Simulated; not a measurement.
The parent structure is Ti in the hcp (Mg type) structure (space group P6_3/mmc, No. 194; a = 2.936 Å, c = 4.637 Å).

All numbers come from r2SCAN, no SOC, earlier PAW set.

Before the change:

| Quantity | Value |
|---|---|
| Lattice parameter a | 2.936 Å |
| c/a ratio | 1.579 |

It is then changed as follows: every Ti is replaced by Mg; the structure is relaxed again.

Tabulated Pauling electronegativity and covalent radius: Ti 1.54, 1.60 Å; Mg 1.31, 1.41 Å.

Task: How does this affect the lattice parameter a?

Result: The lattice parameter a rises by 0.2383 Å to 3.175 Å.

Task: What does the calculation give for the c/a ratio after the change?

Result: The c/a ratio grows by 0.054, from 1.579 to 1.633.

Stability against distortions was not tested. The final runs are not spin-polarised.
